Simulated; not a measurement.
## Li2S: response to strain

The reference is Li2S in the anti-fluorite structure (space group Fm-3m, No. 225).

```xyz
3
Lattice="0.0000 2.8275 2.8275 2.8275 0.0000 2.8275 2.8275 2.8275 0.0000" Properties=species:S:1:pos:R:3 pbc="T T T"
Li     1.4137     1.4137     1.4137
Li     4.2412     4.2412     4.2412
S      0.0000     0.0000     0.0000
```

Cartesian axes are those of the cell as printed.

Strains are applied to the cell and any free atomic positions relax.

Calculations: plane-wave PAW DFT at the PBEsol level (unnamed code 420 eV), no spin-orbit coupling.

Candidates:
(a) tensor shear ε_xy = +1.71 %
(b) tensor shear ε_xy = +0.57 %
(c) tensor shear ε_xy = +1.14 %

Notes on the quantities. energy relative to the base: free energy F.

Task: Order them by energy relative to the base, highest first.

Result: (a) tensor shear ε_xy = +1.71 % (+1.9 meV/atom), (c) tensor shear ε_xy = +1.14 % (+0.8 meV/atom), (b) tensor shear ε_xy = +0.57 % (+0.2 meV/atom)

No phonon test of stability was made.
